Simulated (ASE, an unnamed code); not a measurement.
A thermal frame of CdF2 (fluorite type), cell Cd32F64, begun in the crystal structure [in the CHGNet run: it stayed crystalline; mean temperature 298 K (target 300 K); density 5.81 g/cm³, volume +10 % from the start crystal's], from MD with the machine-learned potential CHGNet 0.3.0 in ASE at 300 K. Method: PBE (plane waves, PAW; the unnamed code).

```
Property                                           Value
-----------------  -------------------------------------
plane-wave cutoff                                 420 eV
k-points                                          Γ only
Fermi-Dirac width                               0.026 eV
spin               not polarised; no spin-orbit coupling
```

A check of the k-sampling: on the last frame of the same run a denser mesh moved the PBE forces by 0.004 eV/Å rms, the static pressure by -0.04 GPa and the free energy by -3 meV/atom.

```xyz
96
Lattice="11.1208 0.0000 0.0000 0.0000 11.1208 0.0000 0.0000 0.0000 11.1208" Properties=species:S:1:pos:R:3 pbc="T T T"
Cd     0.0332     0.0502     0.0994
F      1.1794     4.2714     4.2728
F      1.1564     1.4522     4.1584
Cd     0.1509     2.9887     2.8237
F      1.5067     1.4819     1.4502
F      1.3502     4.4359     1.5501
Cd     2.6786     0.1938     2.8465
F      4.0421     4.2331     1.4307
F      4.3525     1.3377     1.4349
Cd     2.7580     2.7628     0.0374
F      4.2461     1.6648     4.1884
F      4.0586     4.5125     4.4074
Cd    -0.0732     0.0156     5.7360
F      1.3485     4.3053     9.7567
F      1.1607     1.5824     9.9578
Cd    -0.0878     2.9824     8.4934
F      1.2968     1.7196     6.8811
F      1.4610     4.5541     6.9333
Cd     2.7122     0.1612     8.4941
F      4.0571     4.1855     7.1372
F      3.8651     1.4424     6.8557
Cd     2.7309     3.0040     5.7588
F      3.9689     1.5665     9.7129
F      4.0706     4.1984     9.8675
Cd     0.0135     5.6167     0.0174
F      1.3279     9.8089     4.5711
F      1.6220     7.1422     4.2348
Cd     0.2924     8.4738     2.8743
F      1.5101     7.2767     1.4633
F      1.4590     9.9794     1.6444
Cd     2.8000     5.6178     2.9679
F      4.2654     9.7281     1.3830
F      4.2216     7.0511     1.7180
Cd     2.8576     8.5014     0.1400
F      4.2661     7.3591     4.3470
F      3.9746    10.0187     4.1472
Cd    -0.0409     5.9215     5.8522
F      1.4933     9.8069    10.1420
F      1.4725     7.0899     9.7648
Cd    -0.1050     8.5311     8.3740
F      1.3319     7.5476     6.9523
F      0.9981    10.2493     7.4992
Cd     2.7641     5.5379     8.5987
F      3.9536     9.8242     6.9310
F      3.9898     6.8585     7.1682
Cd     2.7445     8.4157     5.4991
F      4.2315     7.1320    10.0790
F      4.0283     9.9147     9.7108
Cd     5.6480    -0.1062     0.3514
F      6.7349     3.8775     4.5532
F      6.9572     1.2214     4.0463
Cd     5.5192     2.9655     2.9087
F      7.1405     1.8009     1.3805
F      6.8917     4.5747     1.7853
Cd     8.4923     0.2933     2.7885
F      9.7710     4.2069     1.5483
F      9.9276     1.5381     1.3219
Cd     8.4224     2.9286     0.1334
F      9.7187     1.8966     4.0753
F      9.5543     4.8378     4.5428
Cd     5.4270     0.1642     5.5456
F      6.9627     4.2850     9.9675
F      6.7559     1.3908     9.6310
Cd     5.4715     2.7855     8.4274
F      6.8052     1.8253     6.9053
F      6.7493     4.5494     7.1681
Cd     8.2868     0.0840     8.4834
F      9.5837     4.3546     7.3801
F      9.6455     1.4192     7.0245
Cd     8.4074     2.9295     5.7115
F      9.4523     1.5050     9.6636
F      9.6903     4.3820     9.9185
Cd     5.4987     5.7238     0.2005
F      6.7547     9.6823     4.5754
F      7.0387     6.6652     4.2590
Cd     5.6568     8.4315     3.0006
F      7.3098     7.4517     1.7230
F      7.0500    10.0640     1.7503
Cd     8.5284     5.8669     2.7774
F      9.8421     9.9187     1.6660
F      9.7757     6.9890     1.2155
Cd     8.4149     8.6509     0.2823
F      9.8636     7.2585     4.0799
F      9.5632    10.0246     4.4315
Cd     5.3558     5.7632     5.7124
F      6.7638     9.6925    10.0588
F      6.9986     7.0042     9.9870
Cd     5.3698     8.5409     8.5014
F      6.5409     7.5359     6.9300
F      6.6447    10.2852     7.2980
Cd     8.1540     5.8692     8.5450
F      9.5659     9.9249     7.0488
F      9.6267     7.3234     6.8648
Cd     8.2341     8.4664     5.7173
F      9.7786     7.1284     9.4956
F      9.7089     9.7941    10.0343
```

Give the forces on all atoms (eV/Å), the static pressure (no kinetic part), the Kohn-Sham gap at the supercell's Γ point.


| atom | Fx Fy Fz |
|---|---|
| Cd1 | -0.101 0.139 0.197 |
| F2 | 0.632 0.403 0.270 |
| F3 | 0.703 -0.328 0.026 |
| Cd4 | -0.709 -0.459 0.034 |
| F5 | 0.152 0.548 -0.138 |
| F6 | 0.218 0.064 -0.429 |
| Cd7 | 0.750 0.387 0.835 |
| F8 | 0.185 -0.126 0.337 |
| F9 | -0.294 0.341 0.075 |
| Cd10 | 0.305 0.376 0.310 |
| F11 | -0.635 0.116 -0.021 |
| F12 | -0.327 -0.242 -0.344 |
| Cd13 | -0.202 0.988 -0.171 |
| F14 | -0.316 -0.389 0.332 |
| F15 | -0.022 -0.020 -0.570 |
| Cd16 | -0.376 -0.489 -0.449 |
| F17 | -0.565 0.192 0.673 |
| F18 | -0.650 0.348 0.315 |
| Cd19 | -0.074 -0.063 -0.546 |
| F20 | 0.259 -0.121 0.199 |
| F21 | 0.648 -0.339 0.434 |
| Cd22 | -0.265 -0.132 -0.642 |
| F23 | -0.077 -0.172 -0.025 |
| F24 | 0.268 0.272 0.174 |
| Cd25 | -0.003 0.567 0.099 |
| F26 | -0.452 0.156 -0.513 |
| F27 | -0.793 -1.110 -0.639 |
| Cd28 | -1.020 0.131 0.325 |
| F29 | -0.124 -0.537 0.002 |
| F30 | -0.198 -0.340 0.050 |
| Cd31 | -0.266 0.278 -0.546 |
| F32 | -0.161 -0.379 0.502 |
| F33 | 0.345 -0.392 -0.143 |
| Cd34 | -0.105 -0.289 -0.077 |
| F35 | 0.379 -0.658 0.096 |
| F36 | 0.202 0.094 -0.216 |
| Cd37 | -0.135 -0.485 -0.711 |
| F38 | -0.653 0.439 -0.375 |
| F39 | -0.167 -0.374 0.040 |
| Cd40 | 0.294 0.206 0.430 |
| F41 | -0.554 -0.604 0.013 |
| F42 | 0.357 -0.007 0.141 |
| Cd43 | 0.455 0.793 -0.554 |
| F44 | -0.147 -0.304 0.046 |
| F45 | -0.182 0.246 0.245 |
| Cd46 | 1.221 1.129 1.453 |
| F47 | 0.142 -0.159 -0.314 |
| F48 | 0.452 -0.144 0.149 |
| Cd49 | 0.086 1.279 -1.146 |
| F50 | -0.097 0.103 -0.111 |
| F51 | -0.217 -0.029 0.196 |
| Cd52 | 0.741 -0.114 -0.074 |
| F53 | -0.506 -0.517 0.267 |
| F54 | -0.372 0.176 -0.394 |
| Cd55 | 0.364 0.424 0.686 |
| F56 | -0.077 0.272 0.098 |
| F57 | 0.005 -0.248 -0.054 |
| Cd58 | -0.004 0.506 -0.695 |
| F59 | -0.429 -0.031 0.210 |
| F60 | 0.030 -0.715 0.332 |
| Cd61 | 0.172 0.247 0.373 |
| F62 | -0.243 -0.071 0.268 |
| F63 | -0.093 -0.267 0.497 |
| Cd64 | 0.268 0.492 -0.206 |
| F65 | -0.007 -0.150 -0.250 |
| F66 | 0.239 0.659 0.347 |
| Cd67 | -0.548 0.290 -0.373 |
| F68 | 0.272 0.036 -0.522 |
| F69 | 0.107 0.499 -0.287 |
| Cd70 | -0.335 0.317 -0.192 |
| F71 | 0.600 0.357 0.460 |
| F72 | 0.207 -0.212 0.329 |
| Cd73 | 0.430 -0.551 0.013 |
| F74 | -0.108 -0.526 -0.231 |
| F75 | -0.391 0.565 0.445 |
| Cd76 | 0.106 0.196 -0.015 |
| F77 | -0.904 0.003 -0.136 |
| F78 | 0.027 -0.246 0.031 |
| Cd79 | 0.037 -0.611 0.514 |
| F80 | 0.150 -0.273 -0.110 |
| F81 | 0.589 0.116 -0.206 |
| Cd82 | -0.083 -0.408 -0.300 |
| F83 | 0.513 0.754 -0.101 |
| F84 | -0.004 0.162 -0.323 |
| Cd85 | 1.105 -0.341 0.370 |
| F86 | 0.405 -0.041 0.079 |
| F87 | -0.292 0.293 0.199 |
| Cd88 | -0.127 0.350 -0.247 |
| F89 | 0.511 -0.359 0.192 |
| F90 | 0.091 -0.314 0.139 |
| Cd91 | 0.034 -1.107 -0.398 |
| F92 | -0.414 -0.390 0.554 |
| F93 | 0.097 -0.842 0.309 |
| Cd94 | -0.275 0.620 -0.910 |
| F95 | -0.090 -0.231 0.378 |
| F96 | 0.045 0.323 -0.379 |
* **static pressure (no kinetic part)**: -0.43 GPa
* **Kohn-Sham gap at the supercell's Γ point**: 2.39 eV
